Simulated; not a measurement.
Structures of equal composition on the (210) surface of germanium: Cl on a one-bond Ge at depth 0.6 Å, H on the other 3 dangling bonds; Cl on a one-bond Ge at depth 1.3 Å, H on the other 3 dangling bonds. The slabs share one bottom face, and each structure is named by its start. These are constructed structures in small cells; real faces may alloy, dewet or reconstruct in larger ones, and not all known structures of the face are among them. Slabs of about 13 Å with all that they carry, Fermi-Dirac smearing of 0.025 eV. Bottom of the slabs: built like the top, H on every dangling bond, free. Relaxed from the named starts with such symmetry as they have, on meshes of like density; energies extrapolated to zero smearing; no spin-orbit coupling, no U. Spin-polarised runs, if any, are marked in brackets, and their order is one that fits the cell; the others ran without spin. Where a second, spin-polarised start was run, the lower counts.

The numbers are results of PBE (plane waves to 420 eV, PAW), not measurements.

Q: Rank these by energy per 1x1 cell (lowest first), as PBE gives it.

A: Cl on a one-bond Ge at depth 0.6 Å, H on the other 3 dangling bonds (0.000 eV, gap 0.91 eV on the mesh), Cl on a one-bond Ge at depth 1.3 Å, H on the other 3 dangling bonds (0.151 eV, gap 1.04 eV on the mesh)
